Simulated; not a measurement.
## NaF: strain along the normal

NaF (rock salt, Fm-3m, 12.988 Å³/atom at rest) under an equal strain ε in the (001) plane with the normal axis free, as in a coherent film. PBE in a plane-wave DFT program (PAW, default set), 420 eV, 12×12×12 Γ-centred mesh, Fermi-Dirac smearing 0.05 eV; ions are relaxed within the symmetry of each cell.

Here s stands for strain and y for normal strain.

```csv
strain (%),normal strain (%)
-3.00,?
-1.50,0.77
-1.00,0.50
-0.50,0.25
0.00,0.00
0.50,-0.25
1.00,-0.48
1.50,-0.71
```

**Question.** Fit y against s with a straight line, and predict the withheld value at s = -3.00.

**Answer.** Means: s 0, y 0.011. About the means, the sum of products is -3.4500 and the sum of squares of s is 7.0000; the slope is their ratio. Least squares gives y = 0.011 - 0.4929·s. Residuals (row less fit): 0.020, -0.004, -0.007, -0.011, -0.015, 0.002, 0.018; standard error 0.015 (degrees of freedom: 5). The slope, -0.49 ± 0.01, is the elastic response of the normal axis, −2C12/C11 for this plane. At the withheld row, y = 0.011 - 0.4929 × (-3.0) = 1.490%. The calculation gives 1.58%, 0.090% above the prediction (3.9 % of the range of y, the withheld value included). The row lies outside the fitted rows, so this is an extrapolation. From the scatter of the fitted rows alone, a prediction at this place has a standard error of 0.023%, so the miss is 3.9 times that.

One order more, fitted to all 13 runs of the series, follows each within 0.01, so the miss is the next term of a smooth law. Rows are the converged runs of the series near zero and its far end; series whose fitted rows scatter by over a few per cent of the range, as at a crossing or softening among them, aren't shown in this form. Most that stay on the fit to the last digits aren't either.
